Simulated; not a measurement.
BeF2 (P3₁21, No. 152) was calculated with r²SCAN (PAW).

Run with plane-wave cutoff 560 eV, 12×12×8 k mesh (along the axes of the cell as run), Fermi–Dirac smearing 0.01 eV, scalar-relativistic PAW data made under PBE.

Cell (measured lattice):

```
CELL_PARAMETERS angstrom
      2.36950    -4.10409     0.00000
      2.36950     4.10409     0.00000
      0.00000     0.00000     5.18750
ATOMIC_POSITIONS crystal
  Be 0.47000 0.00000 0.33333
  Be 0.00000 0.47000 0.66667
  Be 0.53000 0.53000 0.00000
  F  0.41640 0.26710 0.21312
  F  0.73290 0.14930 0.54645
  F  0.85070 0.58360 0.87979
  F  0.26710 0.41640 0.78688
  F  0.14930 0.73290 0.45355
  F  0.58360 0.85070 0.12021
```

Task: Predict the band gap and smallest direct gap on the k points sampled.

Result: 
- band gap = 9.30 eV (indirect)
- smallest direct gap on the k points sampled = 9.46 eV

Note: cell and atoms aren't relaxed at this level (largest force component 0.07 eV/Å, pressure 0.3 GPa).

Cost on a shared machine: very roughly 80 core-seconds.
